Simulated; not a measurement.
Strongest site found for F on several surfaces, against ½ F2(g).

Host crystals: monolayer 1H MoS2, with a band gap; rock-salt TiC, a metal or without a clear band gap; hexagonal WC, a metal or without a clear band gap; tetragonal ZrO2, with a band gap (PBE, PBE, scalar-relativistic without spin-orbit coupling).

Level of theory: PBE (plane waves to 420 eV, PAW).

Counted are starts at which the adsorbate stayed whole and on top. Thin slabs; no dispersion, zero-point or thermal terms; negative values mean binding. A star marks a polymorph or high-symmetry phase that is not the 0 K ground state.

```tsv
surface, area an adsorbate	bonded to	E_ads (eV)	shortest bond to the host (Å)
monolayer 1H MoS2 basal plane, 79 Å²	S	-0.47	1.85
rock-salt TiC (100) (C + Ti on top), 9 Å²	Ti	-2.40	1.76
hexagonal WC (0001) (W on top), 15 Å²	3 W	-3.66	2.23
tetragonal ZrO2* (101) (O on top), 46 Å²	Zr	(withheld)	1.93
bcc W (110), 14 Å²	2 W	-3.77	2.14
fcc Cu (100), 26 Å²	2 Cu	-2.92	1.96
hexagonal WC (0001) (W on top), 7 Å²	3 W	(withheld)	2.28
fcc Ni, ferromagnetic (111), 21 Å²	3 Ni	-2.81	2.05
fcc Cu (111), 23 Å²	3 Cu	-2.68	2.10
```

Q: Fill in the missing entries.

A: 
- tetragonal ZrO2* (101) (O on top), 46 Å², E_ads (eV): -1.85
- hexagonal WC (0001) (W on top), 7 Å², E_ads (eV): -3.50
